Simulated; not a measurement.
# LiCl: pressure series

The parent structure is LiCl in the rock salt structure (space group Fm-3m, No. 225).

```cif
data_ClLi
_chemical_formula_sum 'Li1 Cl1'
_space_group_name_H-M_alt 'P 1'
_space_group_IT_number 1
_cell_length_a 3.58093
_cell_length_b 3.58093
_cell_length_c 3.58093
_cell_angle_alpha 60.000
_cell_angle_beta 60.000
_cell_angle_gamma 60.000
loop_
_space_group_symop_operation_xyz
  'x, y, z'
loop_
_atom_site_label
_atom_site_type_symbol
_atom_site_fract_x
_atom_site_fract_y
_atom_site_fract_z
_atom_site_occupancy
Li1 Li 0.00000 0.00000 0.00000 1
Cl1 Cl 0.50000 0.50000 0.50000 1
```

Cell and atoms are relaxed at each pressure.

All numbers come from PBEsol, no spin-orbit coupling.

Computed cases, in order: pressure −2 GPa; pressure −1 GPa; 0 GPa (base); pressure 0.3 GPa; pressure 0.7 GPa; pressure 1.5 GPa; pressure 3 GPa; pressure 5 GPa; pressure 7.5 GPa; pressure 10 GPa.

Task: Between which two neighbouring cases does the gap turn between direct and indirect?

Result: Between pressure 1.5 GPa (6.59 eV, direct at Γ) and pressure 3 GPa (6.63 eV, indirect, Γ → L). The whole series: pressure −2 GPa: 5.97 eV, direct at Γ; pressure −1 GPa: 6.17 eV, direct at Γ; 0 GPa (base): 6.35 eV, direct at Γ; pressure 0.3 GPa: 6.40 eV, direct at Γ; pressure 0.7 GPa: 6.46 eV, direct at Γ; pressure 1.5 GPa: 6.59 eV, direct at Γ; pressure 3 GPa: 6.63 eV, indirect, Γ → L; pressure 5 GPa: 6.66 eV, indirect, K–Γ (78 % along) → L; pressure 7.5 GPa: 6.69 eV, indirect, K–Γ (78 % along) → L; pressure 10 GPa: 6.71 eV, indirect, K–Γ (79 % along) → L.

The valence band is very flat near Γ: at 0 GPa its top lies on the line K–Γ, only 4 meV above the level at Γ, and the gap is still counted as direct. The turn comes from the conduction band minimum, which moves from Γ to L.

Load acts through the strain it causes; cell and atoms are relaxed under it. No phonon test of stability was made. No other phases were tried under pressure.
